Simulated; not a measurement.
A structure of fluorite-type CoSi2 (0 0 1) on Si0.875Ge0.125, ordered (0 0 1) (film strained to the substrate, started from cuts of the bulks and a machine-learned relaxation) off equilibrium:

```
CELL_PARAMETERS angstrom
      5.50034     0.00000    -0.08404
      0.00000     5.50034     0.00148
     -0.42757     1.84288    26.73150
ATOMIC_POSITIONS crystal
  Ge 0.98719 0.89216 0.18174
  Si 0.48731 0.39251 0.18258
  Si 0.23451 0.67235 0.03120
  Si 0.75199 0.15490 0.03178
  Si 0.46828 0.92599 0.07973
  Si 0.96788 0.42527 0.07962
  Si 0.72094 0.65464 0.12990
  Si 0.23190 0.16609 0.13006
  Ge 0.03776 0.81958 0.38846
  Si 0.53886 0.31798 0.38721
  Si 0.25144 0.62412 0.23403
  Si 0.74577 0.12974 0.23398
  Si 0.50989 0.85824 0.28492
  Si 0.01014 0.35858 0.28488
  Si 0.77093 0.59001 0.33582
  Si 0.27480 0.09437 0.33580
  Si 0.30992 0.54055 0.44108
  Si 0.79257 0.05718 0.44099
  Si 0.56512 0.77653 0.49181
  Si 0.06425 0.27718 0.49171
  Si 0.86275 0.55039 0.53967
  Si 0.28584 0.97325 0.53908
  Co 0.64915 0.11753 0.77040
  Co 0.14998 0.61631 0.77040
  Co 0.13237 0.14802 0.67126
  Co 0.63386 0.64992 0.67111
  Co 0.70429 0.07385 0.95665
  Co 0.20177 0.57543 0.95661
  Co 0.16714 0.08389 0.86631
  Co 0.66657 0.58358 0.86627
  Si 0.88616 0.38816 0.72437
  Si 0.38535 0.88814 0.72449
  Si 0.38949 0.38441 0.72381
  Si 0.88821 0.88393 0.72370
  Si 0.32830 0.46111 0.63114
  Si 0.82504 0.96508 0.62900
  Si 0.87117 0.41894 0.62482
  Si 0.37146 0.91959 0.62497
  Si 0.94332 0.33342 0.91767
  Si 0.44389 0.83308 0.91793
  Si 0.42950 0.31764 0.91913
  Si 0.92842 0.81796 0.91834
  Si 0.40832 0.35007 0.82150
  Si 0.90857 0.85042 0.82114
  Si 0.90900 0.34906 0.82103
  Si 0.40864 0.84911 0.82116
```

The numbers are results of PBE (plane waves to 420 eV, PAW), not measurements. Scalar-relativistic, without spin–orbit coupling; the runs are not spin-polarised. Its k-point mesh 5×5×1, Fermi–Dirac width 0.05 eV.

Problem. What forces act on the atoms (eV/Å, in the order given), and what is the pressure?

Solution. 
```json
[
 {"atom": "Ge1", "Fx": "-0.004", "Fy": "-0.033", "Fz": "-0.064"},
 {"atom": "Si2", "Fx": "0.012", "Fy": "-0.054", "Fz": "-0.006"},
 {"atom": "Si3", "Fx": "-0.206", "Fy": "0.418", "Fz": "0.365"},
 {"atom": "Si4", "Fx": "-0.072", "Fy": "0.322", "Fz": "0.449"},
 {"atom": "Si5", "Fx": "0.057", "Fy": "0.220", "Fz": "0.116"},
 {"atom": "Si6", "Fx": "0.083", "Fy": "0.201", "Fz": "0.138"},
 {"atom": "Si7", "Fx": "0.122", "Fy": "-0.028", "Fz": "0.277"},
 {"atom": "Si8", "Fx": "0.054", "Fy": "-0.109", "Fz": "0.258"},
 {"atom": "Ge9", "Fx": "0.099", "Fy": "-0.159", "Fz": "0.316"},
 {"atom": "Si10", "Fx": "-0.019", "Fy": "0.000", "Fz": "0.024"},
 {"atom": "Si11", "Fx": "0.019", "Fy": "0.020", "Fz": "0.044"},
 {"atom": "Si12", "Fx": "0.038", "Fy": "-0.011", "Fz": "0.068"},
 {"atom": "Si13", "Fx": "0.036", "Fy": "-0.072", "Fz": "0.011"},
 {"atom": "Si14", "Fx": "0.038", "Fy": "-0.076", "Fz": "0.008"},
 {"atom": "Si15", "Fx": "-0.023", "Fy": "-0.004", "Fz": "-0.003"},
 {"atom": "Si16", "Fx": "0.013", "Fy": "0.007", "Fz": "-0.016"},
 {"atom": "Si17", "Fx": "-0.142", "Fy": "0.115", "Fz": "-0.351"},
 {"atom": "Si18", "Fx": "0.085", "Fy": "-0.102", "Fz": "-0.208"},
 {"atom": "Si19", "Fx": "-0.166", "Fy": "-0.049", "Fz": "0.013"},
 {"atom": "Si20", "Fx": "-0.014", "Fy": "0.203", "Fz": "0.043"},
 {"atom": "Si21", "Fx": "0.772", "Fy": "0.509", "Fz": "0.151"},
 {"atom": "Si22", "Fx": "-0.534", "Fy": "-0.812", "Fz": "0.138"},
 {"atom": "Co23", "Fx": "-0.132", "Fy": "0.086", "Fz": "0.482"},
 {"atom": "Co24", "Fx": "-0.200", "Fy": "0.164", "Fz": "0.485"},
 {"atom": "Co25", "Fx": "-0.329", "Fy": "0.183", "Fz": "0.267"},
 {"atom": "Co26", "Fx": "-0.150", "Fy": "0.369", "Fz": "0.323"},
 {"atom": "Co27", "Fx": "0.106", "Fy": "-0.137", "Fz": "0.364"},
 {"atom": "Co28", "Fx": "0.182", "Fy": "-0.182", "Fz": "0.367"},
 {"atom": "Co29", "Fx": "0.010", "Fy": "-0.065", "Fz": "0.819"},
 {"atom": "Co30", "Fx": "0.068", "Fy": "-0.002", "Fz": "0.795"},
 {"atom": "Si31", "Fx": "0.041", "Fy": "-0.022", "Fz": "-0.186"},
 {"atom": "Si32", "Fx": "0.090", "Fy": "-0.017", "Fz": "-0.186"},
 {"atom": "Si33", "Fx": "0.136", "Fy": "-0.153", "Fz": "-0.072"},
 {"atom": "Si34", "Fx": "0.140", "Fy": "-0.127", "Fz": "-0.146"},
 {"atom": "Si35", "Fx": "0.478", "Fy": "-0.450", "Fz": "-0.276"},
 {"atom": "Si36", "Fx": "0.443", "Fy": "-0.421", "Fz": "-0.215"},
 {"atom": "Si37", "Fx": "-0.508", "Fy": "0.283", "Fz": "-0.205"},
 {"atom": "Si38", "Fx": "-0.286", "Fy": "0.460", "Fz": "-0.133"},
 {"atom": "Si39", "Fx": "-0.134", "Fy": "-0.042", "Fz": "-0.573"},
 {"atom": "Si40", "Fx": "-0.173", "Fy": "-0.059", "Fz": "-0.593"},
 {"atom": "Si41", "Fx": "-0.031", "Fy": "-0.196", "Fz": "-0.724"},
 {"atom": "Si42", "Fx": "0.007", "Fy": "-0.230", "Fz": "-0.692"},
 {"atom": "Si43", "Fx": "0.055", "Fy": "0.093", "Fz": "-0.481"},
 {"atom": "Si44", "Fx": "0.037", "Fy": "0.093", "Fz": "-0.438"},
 {"atom": "Si45", "Fx": "-0.059", "Fy": "-0.071", "Fz": "-0.364"},
 {"atom": "Si46", "Fx": "-0.035", "Fy": "-0.065", "Fz": "-0.392"}
]
```

Pressure: -0.29 GPa.
